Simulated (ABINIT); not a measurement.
# Convergence study of shifted k-point meshes for GaP (R3m, 2 atoms in the cell)

```xyz
2
Lattice="0.0000 2.7332 2.7332 2.7332 0.0000 2.7332 2.7332 2.7332 0.0000" Properties=species:S:1:pos:R:3 pbc="T T T"
Ga     0.0289     0.0289     0.0289
P      1.3666     1.3666     1.3666
```

Method of the run: PBE, PAW (JTH v2.0 PBE PAW) (plane waves; ABINIT 10.0.3).

Base settings: pseudos = [Ga.GGA_PBE-JTH.xml, P.GGA_PBE-JTH.xml]; ecut = 21 Ha; pawecutdg = 42 Ha; pawxcdev = 0; occopt = 3; tsmear = 0.02 eV; ngkpt = 4 4 4; nshiftk = 1; shiftk = 0 0 0; potentials = JTH v2.0 PBE PAW.

In this ladder: shiftk = 0.5 0.5 0.5.

Only quantities that move along the ladder and can be compared are tabulated.

The count of work is k-points × plane waves × bands × iterations; it is no time. 

The starting cell has typed, rounded lattice constants, without a prior relaxation at this level. Its lattice was rescaled by up to half a per cent. One atom was moved a little off its site on purpose.

Steps (ngkpt): 2 2 2; 3 3 3; 4 4 4; 5 5 5; 6 6 6; 7 7 7; 8 8 8; 9 9 9; 10 10 10; 12 12 12; 15 15 15; 18 18 18; 20 20 20.

What is the coarsest ngkpt that holds the free energy within 1 meV/atom of the last step, with all finer ones?

4 4 4, at 0.015 of the last step's count of work; the step before is off by 4.3 meV/atom.

What is the coarsest ngkpt that holds the pressure within 0.1 GPa of the last step, with all finer ones?

3 3 3, at 0.0083 of the last step's count of work; the step before is off by 0.36 GPa.

What is the coarsest ngkpt that holds the forces within 0.02 eV/Å of the last step, with all finer ones?

5 5 5, at 0.028 of the last step's count of work; the step before is off by 0.031 eV/Å.

```tsv
ngkpt	free energy less the last step's (meV/atom)	pressure (GPa)	largest difference of a force vector from the last step's (eV/Å)	count of work / last
2 2 2	54.71	2.26	0.598	0.0028
3 3 3	4.26	1.92	0.127	0.0083
4 4 4	0.37	1.90	0.031	0.015
5 5 5	0.06	1.90	0.006	0.028
6 6 6	0.04	1.90	0.000	0.039
7 7 7	0.03	1.90	0.001	0.057
8 8 8	0.02	1.90	0.001	0.077
9 9 9	0.01	1.90	0.001	0.11
10 10 10	0.01	1.90	0.000	0.15
12 12 12	0.00	1.90	0.000	0.24
15 15 15	0.00	1.90	0.000	0.42
18 18 18	0.00	1.90	0.000	0.74
20 20 20	0.00	1.90	0.000	1.0
```
